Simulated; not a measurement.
SnO₂ (rutile, P4_2/mnm); conventional cell a = b = 4.769 Å, c = 3.212 Å, α = β = γ = 90.00°.

Dynamical quadrupoles are not included in the interpolation of the phonons between the solved wave vectors. Spin-orbit coupling is not included.

Q: By how much do the lattice constants and the volume change from 300 K to 450 K (quasi-harmonic lattice dynamics, PBEsol functional, plane-wave PAW), and how far does the bulk modulus soften?

A: a by 0.07 %, c by 0.08 %, the volume by 0.21 %; B_T goes from 178 to 174 GPa. No phase change or melting is allowed for: the numbers belong to this structure as given.

The PAW data sets were generated under PBE and serve the other functionals too.
